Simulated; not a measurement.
We look at the formation energy of AlP (zinc blende, F-43m) from the elements. Reaction: P (black phosphorus) + Al (fcc) → AlP (zinc blende). Negative: the products are lower in energy. The value is per atom of the solid.

AlP (zinc blende, F-43m), 2 atoms in the cell, k-point mesh 10×10×10 on the run's own vectors.
```cif
data_AlP
_chemical_formula_sum 'Al1 P1'
_space_group_name_H-M_alt 'P 1'
_space_group_IT_number 1
_cell_length_a 3.85496
_cell_length_b 3.85496
_cell_length_c 3.85496
_cell_angle_alpha 60.000
_cell_angle_beta 60.000
_cell_angle_gamma 60.000
loop_
_space_group_symop_operation_xyz
  'x, y, z'
loop_
_atom_site_label
_atom_site_type_symbol
_atom_site_fract_x
_atom_site_fract_y
_atom_site_fract_z
_atom_site_occupancy
Al1 Al 0.00000 0.00000 0.00000 1
P1 P 0.75000 0.75000 0.75000 1
```

P (black phosphorus, Cmce), 4 atoms in the cell, k-point mesh 10×8×10 on the run's own vectors. Conventional cell: a = 3.323 Å, b = 10.191 Å, c = 4.158 Å, α = β = γ = 90.00°.

Al (fcc, Fm-3m), 1 atom in the cell, k-point mesh 26×26×26 on the run's own vectors. Conventional cell: a = b = c = 3.983 Å, α = β = γ = 90.00°.

All numbers come from an electronic-structure code, plane waves with PAW, its PAW set soft_1, cutoff 420 eV, 500 eV for r2SCAN. The structures are at rest with PBE+D3(BJ); other levels are single points on them. HSE06 runs on coarser k-point meshes, mended by the PBE difference between the two meshes. Some cells are metallic or hold partly filled levels, where a hybrid on a coarse mesh is less sure. Neutral cells; Fermi-Dirac smearing of at most 0.10 eV in the solids, energies taken to zero width. The lattices are those relaxed with PBE+D3(BJ), so at other levels the solids can be strained, which adds to the spread. A dispersion term (D3(BJ), or D4 for r2SCAN) was computed beside these levels and is taken off wherever the name lacks it. Nuclei at rest; no vibrational terms.

### Question
Give the value at the level PBE+D3(BJ).

### Answer
-0.58 eV/atom, for P (black phosphorus) + Al (fcc) → AlP (zinc blende).

### Question
List the value at the remaining levels and say how far they part.

### Answer
```json
[
 {"Level": "r2SCAN", "value (eV/atom)": "-0.77", "less PBE+D3(BJ)": "-0.19"},
 {"Level": "r2SCAN+D4", "value (eV/atom)": "-0.74", "less PBE+D3(BJ)": "-0.16"},
 {"Level": "HSE06", "value (eV/atom)": "-0.76", "less PBE+D3(BJ)": "-0.18"}
]
```

The levels span 0.19 eV/atom, from r2SCAN (-0.77) to PBE+D3(BJ) (-0.58).
